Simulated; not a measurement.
# TiB2: response to strain

Consider TiB2 (space group P6/mmm, No. 191).

```
CELL_PARAMETERS angstrom
      2.99392     0.00000     0.00000
     -1.49696     2.59281     0.00000
      0.00000     0.00000     3.15953
ATOMIC_POSITIONS crystal
  Ti 0.00000 0.00000 0.00000
  B  0.66667 0.33333 0.50000
  B  0.33333 0.66667 0.50000
```

Strains are applied to the cell and any free atomic positions relax.

Level of theory: Kohn–Sham DFT with the LDA functional, run with PAW and 420 eV plane waves, scalar-relativistic without spin-orbit coupling.

Candidates:
(a) isotropic strain −1.00 %
(b) isotropic strain +2.50 %
(c) isotropic strain +0.50 %

Notes on the quantities. energy relative to the base: free energy F.

Order them by energy relative to the base, lowest first.

(c) isotropic strain +0.50 % (+1.6 meV/atom), (a) isotropic strain −1.00 % (+6.6 meV/atom), (b) isotropic strain +2.50 % (+38 meV/atom)

The mesh was chosen for an insulator and is coarse for the gapless case. Stability against distortions was not tested. The final runs are not spin-polarised.
